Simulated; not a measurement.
Si vacancy + 1 H in metastable 2H silicon carbide (start: the Si site; 1 H on the vacancy's neighbours; 96-site cell, 2×2×2 shifted sampling). All values below come from PBE, PAW (plane waves to 420 eV). Total energies of the localised charge states, counted from that of charge 0, and their image corrections (point charge with alignment); the host's valence-band maximum lies at 9.434 eV on the cells' energy zero and its gap is 2.31 eV.

```json
[
 {"charge": "0", "moment (μB)": "1.0", "E − E(first) (eV)": "0.000", "correction (eV)": "0.000"},
 {"charge": "−1", "moment (μB)": "0 in all, 0.29 on one atom", "E − E(first) (eV)": "9.786", "correction (eV)": "0.379"},
 {"charge": "−2", "moment (μB)": "1.0", "E − E(first) (eV)": "19.908", "correction (eV)": "1.106"}
]
```

Problem. Derive the transition levels above the valence-band maximum and say which of them are thermodynamic.

Solution. A level is the Fermi energy at which two charges have equal formation energy: ε(q/q′) = [E(q′) + corr(q′) − E(q) − corr(q)] / (q − q′) − E_VBM.
ε(0/−1) = [(9.786 + 0.379) − (0.000 + 0.000)] / 1 − 9.434 = 0.73 eV
ε(−1/−2) = [(19.908 + 1.106) − (9.786 + 0.379)] / 1 − 9.434 = 1.42 eV
Thermodynamic levels at least 0.1 eV inside the gap: (0/−1) at 0.73 eV; (−1/−2) at 1.42 eV. Corrections reach 1.11 eV, so the outer levels may be off by several tenths of an eV. Only the charges listed were compared. The geometries come from one start. High-spin states are missing: charge 0 was started only with a moment of 1 μB, and charge −1, started at 2 μB, fell to opposed moments that cancel. Should a high-spin state lie lower for either charge, the levels shift. Flagged in the runs: a host whose relaxation on this sampling wasn't shown to rest.
